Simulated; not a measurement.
Starting geometry of a relaxation of a model of amorphous Si36O47N18 on 4H silicon carbide (0001), as a machine-learned potential (CHGNet) left it. It is a model cell: composition and starting density were chosen by hand.

```xyz
197
Lattice="9.2823 0.0000 0.0000 0.0000 10.7182 0.0000 0.0000 0.0000 24.6486" Properties=species:S:1:pos:R:3 pbc="T T T"
C      9.2515     1.7866     0.6656
C      1.5057     4.4264     0.3426
C      9.2239     7.1128     0.4036
C      1.5160     9.7781     0.1831
C      3.0136     1.7595     0.2088
C      4.5930     4.4393     0.0785
C      3.0809     7.1634     0.5544
C      4.7273     9.9186     0.1724
C      6.1471     1.8570     0.3420
C      7.7611     4.5613     0.2852
C      6.1063     7.1320     0.2732
C      7.7034     9.8140     0.3089
C      0.0052    10.6510     2.8518
C      1.5816     2.6621     2.9564
C      0.0017     5.3308     2.9361
C      1.5195     8.0321     2.8582
C      3.0826    10.7007     2.7474
C      4.6008     2.6779     2.7921
C      3.0894     5.3159     2.8302
C      4.6595     8.0681     2.8220
C      6.1786     0.0044     2.9282
C      7.6975     2.6995     2.8499
C      6.1425     5.3438     2.8037
C      7.7094     8.0129     2.8603
C      1.5695     0.8422     5.4149
C      0.0307     3.5222     5.4197
C      1.5705     6.2193     5.4059
C      0.0242     8.8805     5.4104
C      4.6534     0.8562     5.3704
C      3.0996     3.5404     5.4458
C      4.6133     6.2129     5.3621
C      3.1223     8.9031     5.3518
C      7.7858     0.8447     5.3654
C      6.1787     3.5214     5.3638
C      7.7272     6.2039     5.3831
C      6.2110     8.8762     5.3900
C      0.0460    10.5942     7.9953
C      1.6015     2.5711     8.0486
C      0.0032     5.3029     7.9125
C      1.6522     7.9751     7.9422
C      3.1579    10.6121     7.9207
C      4.6193     2.5817     7.9410
C      3.0431     5.2666     8.0590
C      4.6725     7.9721     7.9249
C      6.2907    10.6465     7.8596
C      7.7641     2.6141     7.8820
C      6.1320     5.2795     7.8789
C      7.7917     7.9731     7.9487
Si     0.0365     0.0252     0.9564
Si     1.5180     2.6430     1.0765
Si     0.0291     5.3165     1.0993
Si     1.5644     8.0085     0.9512
Si     3.1157    10.6985     0.8153
Si     4.4956     2.7422     0.8920
Si     3.0802     5.3871     0.8950
Si     4.5886     8.1137     0.8948
Si     6.1483     0.0194     1.1192
Si     7.7852     2.7605     0.9408
Si     6.1018     5.3187     0.9071
Si     7.6376     7.9601     1.0026
Si     1.5551     0.8474     3.4946
Si     9.2792     3.5234     3.5237
Si     1.5778     6.2400     3.4970
Si     9.2721     8.8913     3.5081
Si     4.5896     0.8940     3.4674
Si     3.0997     3.5760     3.5361
Si     4.6030     6.2664     3.4371
Si     3.0935     8.9254     3.4356
Si     7.7747     0.8998     3.4701
Si     6.1482     3.5596     3.4561
Si     7.6972     6.2093     3.4834
Si     6.1780     8.9103     3.5050
Si     0.0296    10.6592     6.0360
Si     1.5724     2.6175     6.0807
Si     0.0179     5.3216     5.9790
Si     1.6029     8.0051     6.0211
Si     3.1232    10.6713     6.0087
Si     4.6381     2.6227     6.0312
Si     3.0900     5.3193     6.0875
Si     4.6526     7.9895     5.9847
Si     6.2279    10.6757     5.9689
Si     7.7492     2.6252     5.9502
Si     6.1579     5.3159     5.9423
Si     7.7563     7.9868     6.0089
Si     0.0165     1.6852     8.4595
Si     1.4404     4.3505     8.5956
Si     0.0998     7.0977     8.4338
Si     1.6235     9.7437     8.5590
Si     3.1486     1.5892     8.6610
Si     4.5959     4.3647     8.5070
Si     3.1934     7.0511     8.6028
Si     4.7770     9.7762     8.4498
Si     6.2163     1.7239     8.4288
Si     7.7072     4.4097     8.2959
Si     6.2167     7.0678     8.4388
Si     7.7657     9.7307     8.5913
Si     7.5297     7.2500    16.6188
Si     0.6825     0.6938    13.3136
Si     0.8733     7.8784    17.4156
Si     5.1811     7.6497    18.6703
Si     2.6342    10.4396    11.3196
Si     2.4795     1.9399    23.0645
Si     4.6506     4.5673    19.6961
Si     5.6293     1.9661    13.4182
Si     4.2283     4.6098    22.8067
Si     2.0609     9.9036    22.0059
Si     0.4586     4.9665    17.5393
Si     4.9778     0.7458    10.7795
Si     1.6822     3.6009    19.8843
Si     0.4476     9.8054    15.9417
Si     6.2288     2.9385    17.7388
Si     4.8723     9.0919    21.3660
Si     8.2263     5.4475    23.3470
Si     3.0580     9.6139    17.2766
Si     1.2285     3.9112    23.1993
Si     7.3959    10.7032    14.5072
Si     8.1187     9.6871    11.8475
Si     3.3595     7.3327    11.8363
Si     8.9261     4.3529    11.1795
Si     0.7989     9.4841    19.2042
Si     5.8166    10.6753    23.3987
Si     5.7415     6.8387    23.1358
Si     6.0025     3.4592    10.8608
Si     4.5967     8.8007    13.3092
Si     5.0155     7.0282    14.8031
Si     7.3470     4.9813    15.7087
Si     4.0440     1.5660    16.1713
Si     3.3751     6.4391    17.3268
Si     0.3725     7.0549    11.6627
Si     8.1364     0.5118    17.4824
Si     0.9897     2.2018    15.9606
Si     8.4225     2.8688    13.7559
O      2.1470     0.4243    12.7647
O      0.8721     2.3105    22.9263
O      8.9476     0.3811    12.0689
O      8.0469     4.3043    14.3973
O      1.5868     9.7790    10.2569
O      4.6557     1.9653    14.7140
O      3.9698     6.1760    15.8296
O      0.9278     9.7088    20.8296
O      5.3523    10.5759    21.8218
O      6.5761     7.7430    17.8713
O      2.2832    10.1531    18.6396
O      7.0326     9.7752    13.1611
O      5.1493     8.7932    19.7926
O      8.7238     3.0867    12.1608
O      4.8134     4.3122    10.1945
O      8.8001     5.7152    12.0536
O      7.6826     9.6659    10.3066
O      0.0765     4.7466    22.4006
O      5.7769     3.3474    12.5022
O      2.7312     0.6774    22.0636
O      4.8669     2.1311    17.4348
O      3.8910     8.1677    17.6287
O      7.1820    10.6430    16.1551
O      9.0419     6.9150    23.6749
O      2.5782     2.2094    16.1924
O      8.9826     8.3836    12.2956
O      4.2362     6.2548    22.8247
O      6.9017     5.8287    22.5108
O      6.4671     3.7871    16.3729
O      3.4788     6.9843    10.2568
O      3.2883     8.8729    21.6821
O      0.5135     3.6664    16.4680
O      9.2029    10.2630    14.3906
O      7.4324     1.8678    18.0273
O      1.8527     6.8434    12.2793
O      7.4543     4.2569    10.3310
O      1.2901     9.5818    23.4303
O      5.0999     9.9836    10.0894
O      3.9654    10.7035    16.5395
O      0.9777     4.2739    10.2653
O      5.9871     3.8758    19.0300
O      5.8695     8.1169    22.1675
O      0.2826     7.1438    10.0702
O      5.1147     0.7730    12.4314
O      4.9560     4.4564    21.2911
O      3.2688     3.7790    19.3617
O      8.6435    10.3177    18.7615
N      3.4894     9.0994    12.0482
N      3.3287     1.1346    10.4654
N      1.8783     8.9779    16.2450
N      2.8419     3.6141    22.5687
N      7.3620     9.9495    23.7066
N      4.4233     6.0954    18.7643
N      0.3376     0.7386    16.6414
N      4.9534     8.7386    14.9179
N      0.5193     4.3864    19.0654
N      1.6863     6.2893    17.3732
N      8.3250     5.7291    16.9260
N      6.1553     1.8708    10.2413
N      4.5499     6.9681    13.0503
N      8.7721     8.3913    16.3802
N      5.9561     1.6392    23.7110
N      7.2148     1.6389    14.0029
N      6.5859     6.4838    15.3397
N      0.5955     2.1196    14.2654
```

All values below come from PBE, scalar-relativistic without spin-orbit coupling (plane waves to 420 eV, PAW). Sampling: a 2×1×1 Γ-centred mesh; Fermi-Dirac width 0.05 eV; no spin polarisation. The cell may change along c alone.

Neighbours within C-C 1.78 Å, C-Si 2.19 Å, C-O 1.70 Å, C-N 1.76 Å, Si-Si 2.60 Å, Si-O 2.02 Å, Si-N 2.04 Å, O-O 1.58 Å, O-N 1.64 Å, N-N 1.70 Å count as bonded. Two cations that share two anions don't count as bonded, nor two that share one unless they lie closer than C-C 1.63 Å, C-Si 2.00 Å, Si-Si 2.38 Å.

**Question.** What does the relaxation do?

**Answer.** The energy falls by 16 meV/atom in 12 steps, and the largest force component goes from 3.42 to 0.023 eV/Å. The calculation finished and met its thresholds. The volume changes by -0.3 %, to 2445.3 Å³ (the energy change holds a step of up to some meV/atom where a fresh plane-wave basis is taken at the new cell). Stress components of up to 2.5 GPa stay. Mean coordination at one set of cut-offs (metal atoms count anions alone where O, N, F or Cl are present; crystal and film together): C 3.96 to 3.96, Si 3.95 to 3.96, O 2.04 to 2.06, N 2.78 to 2.78. A later run seeded with moments kept them and lay lower, so this end isn't the lowest state found.

**Question.** How do the atoms move (Å, apart from the cell's own change and a common shift)?

**Answer.** 
```
atom      dx     dy     dz
-----  -----  -----  -----
Si109   0.01  -0.43  -0.21
N194    0.22  -0.14  -0.05
Si85   -0.03   0.03   0.24
N184    0.03   0.19  -0.09
Si95    0.00   0.00   0.21
O178   -0.01   0.06  -0.19
O167   -0.06   0.11   0.09
N188    0.04  -0.15   0.01
C9      0.07  -0.11   0.05
Si121  -0.08  -0.08  -0.09
O158   -0.13  -0.03   0.04
O162   -0.13   0.04   0.03
Si54    0.10  -0.08  -0.01
C7     -0.01  -0.02  -0.13
O134    0.04   0.00   0.12
N187    0.11   0.06   0.01
O159    0.08  -0.05  -0.08
O177    0.00  -0.11  -0.05
O141   -0.07   0.00  -0.09
Si120   0.08   0.08  -0.04
O148    0.05  -0.07   0.07
O150   -0.01  -0.08  -0.07
O163   -0.04  -0.03  -0.09
O175   -0.08  -0.02   0.06
O143    0.09   0.06   0.01
N192   -0.05   0.08   0.03
Si99    0.09   0.00  -0.05
C12    -0.03   0.10   0.00
Si60    0.00   0.09  -0.05
Si118  -0.08   0.06   0.02
O170   -0.08   0.03   0.05
Si129  -0.07  -0.01   0.06
O155    0.07  -0.06  -0.01
C21    -0.01  -0.03   0.08
Si94   -0.03  -0.01   0.08
C6      0.07  -0.04   0.04
Si87   -0.06   0.01   0.06
O156   -0.02  -0.08  -0.02
Si105   0.07  -0.05  -0.02
N181   -0.03   0.08  -0.02
Si112  -0.05   0.00  -0.07
O168    0.06   0.02  -0.06
O145    0.04   0.04  -0.06
O160    0.00  -0.03  -0.08
Si113   0.00  -0.05  -0.07
Si122   0.05   0.01  -0.06
O179    0.06  -0.02  -0.05
Si107   0.02  -0.05   0.06
Si57    0.00  -0.03   0.07
Si108  -0.03   0.07   0.01
Si124  -0.05   0.00   0.05
Si130   0.06   0.04  -0.01
Si98   -0.02   0.04  -0.06
O142    0.03   0.06  -0.03
N180    0.00   0.06   0.03
Si101  -0.01   0.07  -0.02
O172    0.06   0.03   0.02
N193    0.06  -0.03   0.01
Si114   0.03   0.06  -0.02
Si59    0.06   0.01  -0.03
O144   -0.06   0.03  -0.01
C4      0.03   0.00   0.06
Si103  -0.01  -0.05  -0.05
Si92   -0.05   0.00   0.04
Si56   -0.01  -0.05  -0.04
O146   -0.06  -0.03  -0.02
O171    0.03   0.04  -0.04
O176   -0.06   0.02   0.01
Si89   -0.05   0.04  -0.01
O174   -0.02   0.04  -0.04
Si119   0.05  -0.03   0.01
O173    0.04   0.03  -0.03
N186    0.04  -0.01  -0.04
Si102   0.06   0.01   0.00
C1      0.03  -0.01  -0.05
Si91   -0.04   0.04   0.02
C45    -0.04   0.03   0.03
Si80   -0.01   0.00   0.06
O140    0.00  -0.05  -0.03
O147    0.04   0.03   0.03
O164   -0.03   0.00  -0.04
Si88   -0.06   0.01  -0.01
Si127   0.01   0.05   0.01
O157    0.01   0.05  -0.03
Si115   0.03   0.04  -0.02
C36    -0.02   0.00   0.05
O138   -0.02   0.05  -0.02
Si55    0.00   0.00  -0.05
C40    -0.05   0.00   0.02
Si50    0.01   0.02  -0.05
Si100   0.03   0.03  -0.04
Si58   -0.02  -0.03  -0.03
O161    0.04  -0.02  -0.03
Si90    0.04   0.02   0.03
N185    0.04   0.03  -0.01
Si84   -0.02   0.00   0.04
C37    -0.03   0.04  -0.01
Si49   -0.03  -0.03  -0.03
C29    -0.03   0.00   0.04
Si106  -0.03  -0.03   0.01
Si128   0.03  -0.02   0.04
O169    0.03  -0.03   0.02
C5      0.04   0.02   0.03
Si82   -0.01   0.01   0.05
Si83    0.00   0.00   0.05
O139    0.02   0.04   0.02
C8      0.00  -0.02   0.04
C39    -0.04   0.00   0.03
O152   -0.02  -0.03   0.03
C44    -0.01   0.02   0.04
Si72   -0.02  -0.03   0.03
C17     0.00  -0.02   0.04
O165   -0.01  -0.01  -0.04
Si123   0.04   0.00   0.01
C33    -0.02   0.01   0.04
N197   -0.01   0.02  -0.04
C41    -0.04   0.00   0.01
O135    0.00  -0.01  -0.04
Si126   0.04   0.00   0.01
Si52    0.00  -0.03  -0.03
Si131   0.02   0.02  -0.03
Si75   -0.03  -0.01   0.02
C31     0.00   0.00   0.04
N182    0.01   0.03   0.02
C14    -0.01  -0.01  -0.03
Si73   -0.03   0.00   0.03
O153    0.03   0.02   0.00
Si125   0.03   0.02   0.01
Si111   0.03   0.02   0.00
C18     0.02  -0.02   0.02
C22     0.03  -0.02   0.02
C32    -0.02  -0.02   0.02
Si51   -0.02   0.03   0.01
O149   -0.03   0.01  -0.01
Si77   -0.03  -0.02   0.01
C27    -0.02  -0.01   0.03
O136   -0.02   0.01  -0.03
Si76   -0.03  -0.01   0.00
C10     0.03  -0.01   0.00
C11     0.02   0.00  -0.03
Si110  -0.01  -0.01  -0.03
Si93    0.01   0.03   0.02
Si117  -0.03   0.01   0.00
Si86    0.03   0.01   0.02
C2     -0.02   0.03   0.00
Si69   -0.02  -0.02   0.02
N183    0.03   0.02   0.01
C20    -0.01  -0.03   0.01
O154    0.01   0.02  -0.02
Si66    0.00  -0.02  -0.03
Si68   -0.01  -0.03   0.01
N190    0.03   0.01   0.02
C38    -0.02   0.02  -0.01
C3     -0.02   0.01   0.02
Si65    0.01  -0.02   0.03
C48    -0.03   0.01   0.01
Si67    0.01  -0.03   0.01
C46    -0.02   0.02   0.01
O166    0.01  -0.01  -0.02
C28    -0.03  -0.01   0.01
Si104  -0.02   0.02   0.00
Si132  -0.03   0.01   0.00
O151    0.01   0.02   0.00
C15     0.00  -0.01   0.03
C16    -0.01  -0.02   0.00
N196    0.02   0.01  -0.01
Si79   -0.01  -0.01  -0.02
C26    -0.01  -0.01   0.02
Si81   -0.02   0.00   0.02
O137    0.02  -0.01   0.01
C23     0.02  -0.01   0.01
C35    -0.01   0.00   0.02
C25    -0.02  -0.01   0.01
Si78   -0.02   0.01   0.00
Si97    0.02  -0.01  -0.01
C47     0.01   0.01   0.01
Si116   0.02   0.00  -0.01
N195   -0.02  -0.01   0.01
C43     0.01   0.02   0.01
C34    -0.01   0.00   0.02
Si70    0.01  -0.02   0.00
O133   -0.02   0.01   0.00
C13    -0.01   0.01   0.01
Si71    0.01   0.02   0.00
C42    -0.01   0.01   0.01
Si96   -0.01   0.02   0.00
Si63   -0.01  -0.01   0.00
C30    -0.01  -0.01  -0.01
Si74   -0.01  -0.01   0.01
N189    0.01   0.02  -0.01
C24    -0.01   0.01   0.00
Si53    0.01   0.01   0.01
Si61   -0.01   0.00  -0.01
C19     0.00  -0.01  -0.01
Si62    0.01   0.00   0.01
N191    0.00   0.01  -0.01
Si64    0.00   0.00  -0.01
```
